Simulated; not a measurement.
A structure of (Pb,Sn)Se alloy cell Pb3SnSe4 (rock salt start) off equilibrium:

```
CELL_PARAMETERS angstrom
     -6.17268     6.17268     6.17267
      6.17268    -6.17268     6.17267
      6.17261     6.17261    -6.17267
ATOMIC_POSITIONS crystal
  Pb 0.00042 0.25042 0.75084
  Pb 0.99887 0.49961 0.49848
  Sn 0.99913 0.74913 0.24934
  Pb 0.25110 0.00110 0.75074
  Pb 0.00036 0.00038 0.00074
  Pb 0.25037 0.24964 0.50001
  Pb 0.24964 0.49964 0.24928
  Pb 0.50042 0.75042 0.75084
  Pb 0.25038 0.75036 0.00074
  Pb 0.49964 0.00037 0.50001
  Sn 0.50022 0.25022 0.24934
  Pb 0.74963 0.49963 0.75074
  Sn 0.50084 0.49971 0.00055
  Pb 0.74961 0.74887 0.49848
  Pb 0.74964 0.99964 0.24928
  Sn 0.74971 0.25084 0.00055
  Se 0.49997 0.74836 0.24833
  Se 0.50165 0.00345 0.00179
  Se 0.50169 0.25169 0.75339
  Se 0.74830 0.49830 0.24660
  Se 0.49997 0.49819 0.49822
  Se 0.75014 0.74834 0.00179
  Se 0.75001 0.00164 0.75164
  Se 0.99836 0.24997 0.24833
  Se 0.74819 0.24997 0.49822
  Se 0.99834 0.50014 0.00179
  Se 0.00003 0.75003 0.75006
  Se 0.24999 0.99999 0.24999
  Se 0.00002 0.99824 0.49822
  Se 0.25345 0.25165 0.00179
  Se 0.25164 0.50001 0.75164
  Se 0.24824 0.75002 0.49822
```

These are PBE (plane waves to 420 eV, PAW) values and carry that method's errors. Spin–orbit coupling is left out. Its k-point mesh 3×3×3, Fermi–Dirac width 0.01 eV.

Problem. What forces act on the atoms (eV/Å, in the order given), and what is the pressure?

Solution. 
| atom | Fx | Fy | Fz |
|---|---|---|---|
| Pb1 | -0.014 | -0.014 | 0.000 |
| Pb2 | 0.014 | 0.030 | 0.000 |
| Sn3 | 0.009 | 0.009 | 0.011 |
| Pb4 | -0.012 | -0.012 | -0.026 |
| Pb5 | -0.016 | -0.010 | 0.000 |
| Pb6 | 0.013 | -0.011 | 0.000 |
| Pb7 | 0.014 | 0.014 | 0.000 |
| Pb8 | -0.014 | -0.014 | 0.000 |
| Pb9 | -0.010 | -0.016 | 0.000 |
| Pb10 | -0.011 | 0.013 | 0.000 |
| Sn11 | 0.009 | 0.009 | -0.011 |
| Pb12 | -0.012 | -0.012 | 0.026 |
| Sn13 | 0.007 | -0.020 | 0.000 |
| Pb14 | 0.030 | 0.014 | 0.000 |
| Pb15 | 0.014 | 0.014 | 0.000 |
| Sn16 | -0.020 | 0.007 | 0.000 |
| Se17 | -0.077 | 0.002 | 0.000 |
| Se18 | 0.074 | 0.000 | 0.079 |
| Se19 | 0.079 | 0.079 | 0.000 |
| Se20 | -0.081 | -0.081 | 0.000 |
| Se21 | -0.071 | 0.000 | 0.002 |
| Se22 | 0.000 | 0.074 | -0.079 |
| Se23 | 0.075 | -0.001 | 0.000 |
| Se24 | 0.002 | -0.077 | 0.000 |
| Se25 | 0.000 | -0.071 | 0.002 |
| Se26 | 0.074 | 0.000 | -0.079 |
| Se27 | -0.001 | -0.001 | 0.000 |
| Se28 | -0.001 | -0.001 | 0.000 |
| Se29 | -0.071 | 0.000 | -0.002 |
| Se30 | 0.000 | 0.074 | 0.079 |
| Se31 | -0.001 | 0.075 | 0.000 |
| Se32 | 0.000 | -0.071 | -0.002 |

Pressure: 0.22 GPa.
